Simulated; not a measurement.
# CsSnBr3, alloy series

The reference is CsSnBr3 in the cubic perovskite structure (space group Pm-3m, No. 221).

```
CsSnBr3
1.0
    5.89642     0.00000     0.00000
    0.00000     5.89642     0.00000
    0.00000     0.00000     5.89642
Cs Sn Br
1 1 3
Cartesian
  0.00000   0.00000   0.00000
  2.94821   2.94821   2.94821
  0.00000   2.94821   2.94821
  2.94821   2.94821   0.00000
  2.94821   0.00000   2.94821
```

The other end (x = 1) is CsSnAu3 in the cubic perovskite structure (space group Pm-3m, No. 221; a hypothetical phase, not in the database extracts checked): 31.87 Å³/atom, gap zero; this end may not be an ambient phase.

Au replaces a fraction x of Br; each row is one arrangement (x, atoms in the cell, starting space group or random), fully relaxed.

Computed with Kohn–Sham DFT with the PBE functional, run with PAW and 420 eV plane waves, no spin-orbit coupling.

```json
[
 {"Au fraction x": "0", "volume per atom (Å³/atom)": "41.001"},
 {"Au fraction x": "0.333 (Pmm2, 10 atoms)", "volume per atom (Å³/atom)": "?"},
 {"Au fraction x": "0.5 (Fmmm, 10 atoms)", "volume per atom (Å³/atom)": "36.593"},
 {"Au fraction x": "0.5 (Cmmm, 10 atoms)", "volume per atom (Å³/atom)": "36.620"},
 {"Au fraction x": "0.5 (P-4m2, 10 atoms)", "volume per atom (Å³/atom)": "36.309"},
 {"Au fraction x": "1", "volume per atom (Å³/atom)": "31.871"}
]
```

**Question.** Fit V(x) = (1 − x) V(0) + x V(1) − b x(1 − x) with the ends held (b = 0 is Vegard's rule) to the rows shown and predict the withheld row.

**Answer.** Least squares on the printed values gives b = -0.29 Å³/atom, against 37.961 Å³/atom from the straight line alone (largest residual 0.198 Å³/atom); this predicts 38.024 Å³/atom, and the run gives 38.109 Å³/atom, 0.085 higher.

Each cell is one ordered arrangement of few atoms, which overstates ordering effects compared with a random alloy. Spin-orbit coupling, missing from the scalar runs, can matter with Au. Stability against distortions was not tested. No Hubbard U is applied, and correlation can decide whether such a compound is a metal. The final runs are not spin-polarised. Many cubic perovskites are stable only at high temperature; tilts and polar distortions were not tested. A zero or small gap of CsSnAuBr2 and Cs2Sn2Au3Br3 can be the functional's error rather than a property of the material.
